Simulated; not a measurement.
**rock-salt TiN (0 0 1) on zinc-blende InAs (0 0 1) (film strained to the substrate, faces as cut)**

A periodic stack without vacuum, rock-salt TiN (0 0 1) on zinc-blende InAs (0 0 1) (film strained to the substrate, faces as cut): substrate slab As5In6, film N12Ti12, surface cells [[1, 0], [1, 1]] and [[0, -1], [2, 1]], film strained by +3.0 and +3.0 %, faces In/In and NTi/NTi as cut (like faces can put a slab off its formula).

The start was prepared with a machine-learned potential, and the result is one local minimum, with the in-plane cell held and forces under 0.04 eV/Å; the film can end far from its bulk form.

All values below come from PBE (plane waves to 420 eV, PAW). Scalar-relativistic, without spin–orbit coupling; the runs are not spin-polarised; PBE gaps are too small against experiment. Its k-point mesh 7×7×1, Fermi–Dirac width 0.05 eV.

| Quantity | Result |
|---|---|
| interface area | 19.1 Å² |
| period | 30.81 Å |
| gaps between the outermost planes at the two interfaces | 2.65 and 2.66 Å |
| In–Ti contacts across the interfaces within 1.22 times the sum of covalent radii | 2, mean 2.91 Å |

```yaml
crystal:
  lattice:
    - [4.37377, -0.00028, 0.03789]
    - [-0.00027, 4.37349, 0.06299]
    - [-0.45949, 1.54157, 30.83375]
  atoms:
    - { symbol: As, position: [0.10454, 0.60886, 0.08671] }
    - { symbol: As, position: [0.11208, 0.50569, 0.29024] }
    - { symbol: As, position: [0.60837, 0.04940, 0.18970] }
    - { symbol: As, position: [0.10950, 0.41212, 0.49382] }
    - { symbol: As, position: [0.61830, 0.95944, 0.39077] }
    - { symbol: In, position: [0.10658, 0.08588, 0.13932] }
    - { symbol: In, position: [0.60283, 0.37815, 0.04699] }
    - { symbol: In, position: [0.11682, 0.98273, 0.34046] }
    - { symbol: In, position: [0.61022, 0.52626, 0.23999] }
    - { symbol: In, position: [0.36238, 0.89429, 0.53309] }
    - { symbol: In, position: [0.60620, 0.43638, 0.44110] }
    - { symbol: N, position: [0.08902, 0.32314, 0.68690] }
    - { symbol: N, position: [0.58909, 0.82299, 0.68748] }
    - { symbol: N, position: [0.58931, 0.35368, 0.61983] }
    - { symbol: N, position: [0.08008, 0.85427, 0.61923] }
    - { symbol: N, position: [0.09434, 0.26092, 0.82337] }
    - { symbol: N, position: [0.59423, 0.76084, 0.82356] }
    - { symbol: N, position: [0.59141, 0.29157, 0.75642] }
    - { symbol: N, position: [0.09141, 0.79137, 0.75650] }
    - { symbol: N, position: [0.10042, 0.19483, 0.96011] }
    - { symbol: N, position: [0.59999, 0.70437, 0.96072] }
    - { symbol: N, position: [0.59740, 0.22864, 0.89246] }
    - { symbol: N, position: [0.09733, 0.72851, 0.89300] }
    - { symbol: Ti, position: [0.58930, 0.32251, 0.68812] }
    - { symbol: Ti, position: [0.08936, 0.82275, 0.68788] }
    - { symbol: Ti, position: [0.08276, 0.35220, 0.62284] }
    - { symbol: Ti, position: [0.59235, 0.85304, 0.62168] }
    - { symbol: Ti, position: [0.59448, 0.26146, 0.82418] }
    - { symbol: Ti, position: [0.09434, 0.76000, 0.82457] }
    - { symbol: Ti, position: [0.09167, 0.29187, 0.75538] }
    - { symbol: Ti, position: [0.59055, 0.79186, 0.75570] }
    - { symbol: Ti, position: [0.59982, 0.19195, 0.95827] }
    - { symbol: Ti, position: [0.10060, 0.70271, 0.95704] }
    - { symbol: Ti, position: [0.09730, 0.22879, 0.89190] }
    - { symbol: Ti, position: [0.59748, 0.72873, 0.89191] }
```
